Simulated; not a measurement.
# Unnamed-code run on WS2 (P3m1, 9 atoms in the cell): self-consistent single point

Method: PBEsol, default PAW files made with PBE (plane waves; the unnamed code).

Input as run:

Unnamed-code input:
```yaml
# WS2
crystal:
  lattice:
    - [3.16544400, 0.00000000, 0.00000000]
    - [-1.58272200, 2.74135500, 0.00000000]
    - [0.00000000, 0.00000000, 28.37529300]
  atoms:
    - { symbol: W, position_ang: [0.00000000, 0.00000000, 18.70754692] }
    - { symbol: W, position_ang: [1.58272358, 0.91378409, 25.12717321] }
    - { symbol: W, position_ang: [1.58272358, 0.91378409, 12.32509227] }
    - { symbol: S, position_ang: [0.00000000, 0.00000000, 26.67816673] }
    - { symbol: S, position_ang: [0.00000000, 0.00000000, 13.87636954] }
    - { symbol: S, position_ang: [1.58272358, 0.91378409, 20.25854044] }
    - { symbol: S, position_ang: [0.00000000, 0.00000000, 23.57561219] }
    - { symbol: S, position_ang: [0.00000000, 0.00000000, 10.77438251] }
    - { symbol: S, position_ang: [1.58272358, 0.91378409, 17.15655341] }
basis:
  ecutwfc: 420.0
kpoints:
  mp_grid: { grid: [6, 6, 1] }
hamiltonian:
  xc: pbesol
  pseudopotentials: { kind: paw }
scf:
  occupations: { method: fixed }
output:
  forces: true
  eigenvalues: true
  stress: true
```

Output (repeated stretches shortened):

```
WARN the atoms were moved onto the symmetric positions of the space group found under crystal.symmetry.tolerance 1.0e-5 (fractional …
WARN dft: RAYON_NUM_THREADS=1 ignored (pool sized by the plan → 1); use --threads N
Pseudopotentials: kind: paw
Pseudopotential: W, paw, valence charge 14
Pseudopotential: S, paw, valence charge 6
Crystal: 9 atoms, lattice volume = 246.230 Å³
Basis set: ecut = 420 eV, 4751 PW (Γ), exchange–correlation on 48×48×384 points (8 copies of the dense FFT grid, shifted against one another)
Bands: 48, of which v1, the nominal top of the filled ones, is band 39 counted from 1 (38 counted from 0)
Symmetry: 6 space group operations
Space group: P3m1 (ITA 156), of the structure as read, at distance tolerance 6.3e-5 Å
k-points: 7 of 36 (time reversal used)
PAW frozen core: W, regenerated for the run's functional, and the local potential with it
PAW frozen core: S, regenerated for the run's functional, and the local potential with it
Initial density: superposition of atomic densities (neutral atoms: chi_scale 0, normalization atom), corrected by the library's trained network
Initial wavefunctions: pseudopotential atomic-orbital guess
Eigensolver: davidson
Functional: x = pbesol(κ = 0.804, μ = 0.12345679012345678), c = pbesol(β = 0.046)
SCF iter   1: F=—  HF=-36087.219273 eV  |F-HF|=—  |Δ(HF+E_count)|=         —  Δρ=7.38e-3  dr2=2.94e-1  ethr=1.77e-3  ⟨swp⟩=5.7  Hψ=1404  notcnv=0  defer=40
all-band conjugate gradients solve this SCF's bands
preconditioner: auto → Resta (q_TF=auto, 2.253 Å⁻¹)
SCF iter   2: F=—  HF=-36087.187177 eV  |F-HF|=—  |Δ(HF+E_count)|=   3.21e-2  Δρ=2.91e-3  dr2=2.25e-2  ethr=3.77e-4  ⟨swp⟩=2.7  Hψ=582  notcnv=0  defer=39
SCF iter   3: F=—  HF=-36087.187516 eV  |F-HF|=—  |Δ(HF+E_count)|=   3.39e-4  Δρ=1.61e-3  dr2=3.47e-3  ethr=2.89e-5  ⟨swp⟩=2.6  Hψ=508  notcnv=0  defer=48
SCF iter   4: F=—  HF=-36087.189762 eV  |F-HF|=—  |Δ(HF+E_count)|=   2.25e-3  Δρ=2.20e-4  dr2=3.65e-4  ethr=4.45e-6  ⟨swp⟩=3.1  Hψ=768  notcnv=0  defer=48
SCF iter   5: F=—  HF=-36087.189777 eV  |F-HF|=—  |Δ(HF+E_count)|=   1.55e-5  Δρ=1.01e-4  dr2=8.51e-5  ethr=4.68e-7  ⟨swp⟩=2.0  Hψ=411  notcnv=0  defer=43
SCF iter   6: F=—  HF=-36087.189807 eV  |F-HF|=—  |Δ(HF+E_count)|=   2.91e-5  Δρ=6.23e-5  dr2=2.18e-5  ethr=1.09e-7  ⟨swp⟩=2.3  Hψ=534  notcnv=0  defer=36
SCF iter   7: F=—  HF=-36087.189805 eV  |F-HF|=—  |Δ(HF+E_count)|=   1.50e-6  Δρ=2.76e-5  dr2=3.11e-6  ethr=2.80e-8  ⟨swp⟩=2.0  Hψ=458  notcnv=0  defer=37
SCF iter   8: F=—  HF=-36087.189805 eV  |F-HF|=—  |Δ(HF+E_count)|=   1.77e-7  Δρ=8.61e-6  dr2=4.67e-7  ethr=3.99e-9  ⟨swp⟩=2.0  Hψ=578  notcnv=0  defer=37
SCF iter   9: F=-36087.189805 eV  HF=-36087.189805 eV  |F-HF|=6.60e-8  |Δ(HF+E_count)|=   4.45e-8  Δρ=4.30e-6  dr2=9.23e-8  ethr=1.28e-10  ⟨swp⟩=15.1  Hψ=1953  notcnv=0
SCF 1 converged in 9 iterations: F = -36087.189805 eV  dr2 = 9.23e-8
SCF converged after 9 iterations
Free energy (F): -36087.189805 eV
Harris-Foulkes:  -36087.189805 eV  (|F-HF|=6.60e-8)
Internal energy: -36087.189805 eV  (E = F + TS)
E sigma→0 (E₀):  -36087.189805 eV
Fermi energy:    5.555046 eV
--- Per-component energies (eV) ---
  E_band       = -1025.954300
  E_kinetic    = 2000.470401
  E_local      = -41712.571759  (includes V_loc(G=0)·N_el)
  E_nonlocal   = 180.984773
  E_hartree    = 20081.049731
  E_xc         = -1375.877873
  E_vxc        = -1244.614465  (∫ρ·V_xc dr)
  E_paw        = -28813.616282  (= ΣΔE_a)
  E_vpaw       = -412.282765  (= ΣTr[D̂ρ^β])
  E_aug_tail   = -0.000190  (compensation charges beyond the density's cutoff)
  E_ewald      = 13551.334321
  E_core_change = 1.037072  (= ΣΔE_core)
  E_smearing   = -0.000000  (= −TS)
  E_closure    = 0.000000  (closes the sum)
  Σ components = -36087.189805   (vs F -36087.189805, Δ=0.00e0)
--- Forces (eV/Å), atoms counted from 1 ---
  atom   1  W      0.00000000    -0.00000000     0.00180935
  atom   2  W      0.00000000     0.00000000     0.00313271
  atom   3  W     -0.00000000     0.00000000    -0.00488214
  atom   4  S     -0.00000000    -0.00000000     0.18124893
  atom   5  S      0.00000000    -0.00000000     0.20213773
  atom   6  S      0.00000000     0.00000000     0.20788020
  atom   7  S      0.00000000    -0.00000000    -0.19826013
  atom   8  S      0.00000000    -0.00000000    -0.18715341
  atom   9  S      0.00000000     0.00000000    -0.20589284
  max |Σ_I F_I| component: 2.04e-5 eV/Å
--- Stress (GPa, compression-positive) ---
       -0.770969       0.000000       0.000000
       -0.000000      -0.770969       0.000000
        0.000000       0.000000       1.093886
  P = ⅓ Tr σ = -0.1494 GPa (-1.494 kbar)
  The stress holds the Pulay correction. Without it, at fixed plane waves, as pw.x and ABINIT print it: P = -0.1660 GPa
--- Band table (eV; the first three rows and the last of 7) ---
  k-point 0: bands = ["-68.7714", "-68.7699", "-68.7698", "-33.0780", "-33.0763", "-33.0761", "-32.9016", "-32.9016", "-32.8998", "-32.8998", "-32.8996", "-32.8996", "-9.8429", "-9.7940", "-9.7510", "-8.1453", "-8.0479", "-7.9608", "-1.6443", [...]
  k-point 1: bands = ["-68.7668", "-68.7652", "-68.7652", "-33.0612", "-33.0595", "-33.0593", "-32.9936", "-32.9918", "-32.9915", "-32.9230", "-32.9212", "-32.9209", "-9.3859", "-9.3374", "-9.2946", "-7.9737", "-7.8878", "-7.8124", "-1.1324", [...]
  k-point 2: bands = ["-68.7576", "-68.7560", "-68.7560", "-33.1732", "-33.1714", "-33.1711", "-33.0274", "-33.0257", "-33.0255", "-32.9653", "-32.9635", "-32.9633", "-8.3076", "-8.2666", "-8.2306", "-7.5778", "-7.5232", "-7.4790", "-0.9118", [...]
  k-point 6: bands = ["-68.7507", "-68.7491", "-68.7491", "-33.1715", "-33.1697", "-33.1693", "-33.1338", "-33.1320", "-33.1317", "-33.0020", "-33.0003", "-33.0001", "-7.2632", "-7.2572", "-7.2551", "-7.1480", "-7.1416", "-7.1401", "-0.8620", [...]
```

The run converged in 9 iterations.

The cell holds a slab of three WS2 layers with vacuum along c, not bulk WS2, so the stress and pressure are averages over a volume that includes the vacuum. The starting cell comes from a database of computed structures (which also holds hypothetical and non-ambient phases and stackings), without a prior relaxation at this level. Its lattice was rescaled by a random factor within 2.5 % of one. Spin-orbit coupling is off. The unnamed code's pressure includes its estimate of the finite-basis (Pulay) stress.
